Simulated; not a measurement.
Structures of equal composition on the (000-1) surface of wurtzite GaN (N plane on top): 2x2 Si adatom at H3; 2x2 Si adatom at T4. The slabs share one bottom face, and each structure is named by its start. These are constructed structures in small cells; real faces may alloy, dewet or reconstruct in larger ones, and not all known structures of the face are among them. Slabs of about 14 Å with all that they carry, Fermi-Dirac smearing of 0.025 eV. Bottom of the slabs: H caps. Relaxed from the named starts with such symmetry as they have, on meshes of like density; energies extrapolated to zero smearing; no spin-orbit coupling, no U. Spin-polarised runs, if any, are marked in brackets, and their order is one that fits the cell; the others ran without spin. Where a second, spin-polarised start was run, the lower counts.

Host crystal: wurtzite GaN, with a band gap (PBE, scalar-relativistic without spin-orbit coupling).

Method: PBE (plane waves to 420 eV, PAW).

Problem. Order them by energy per 1x1 cell (lowest first) at the level PBE.

Solution. 2x2 Si adatom at H3 (0.000 eV [spin, 1.0 μB a 2x2 cell], gap 0.56 eV on the mesh), 2x2 Si adatom at T4 (0.204 eV [spin, 1.0 μB a 2x2 cell], gap 0.62 eV on the mesh)
